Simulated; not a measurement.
Start of a relaxation of Hf-slab (4 atomic planes):

```yaml
crystal:
  lattice:
    - [3.16000, 0.00000, 0.00000]
    - [-1.58000, 2.73664, 0.00000]
    - [0.00000, 0.00000, 25.50000]
  atoms:
    - { symbol: Hf, position: [0.33333, 0.66667, 0.35294] }
    - { symbol: Hf, position: [0.66667, 0.33333, 0.45098] }
    - { symbol: Hf, position: [0.33333, 0.66667, 0.54902] }
    - { symbol: Hf, position: [0.66667, 0.33333, 0.64706] }
```

The numbers are results of PBE+D3(BJ) (plane waves to 420 eV, PAW), not measurements. Scalar-relativistic, without spin–orbit coupling. Its k-point mesh 18×18×1, Fermi–Dirac width 0.05 eV.

Held fixed: cell quantities c, alpha, beta; free forces relaxed under 0.01 eV/Å.

Question: What does it relax into, and how much energy is released?

Answer: The energy falls by 0.096 eV, and the end has space group P-3m1, which the start had and the run cannot lower.

```yaml
crystal:
  lattice:
    - [3.15106, 0.00000, 0.00000]
    - [-1.57553, 2.72890, 0.00000]
    - [0.00000, 0.00000, 25.50000]
  atoms:
    - { symbol: Hf, position: [0.33333, 0.66667, 0.35507] }
    - { symbol: Hf, position: [0.66667, 0.33333, 0.44819] }
    - { symbol: Hf, position: [0.33333, 0.66667, 0.55181] }
    - { symbol: Hf, position: [0.66667, 0.33333, 0.64493] }
```
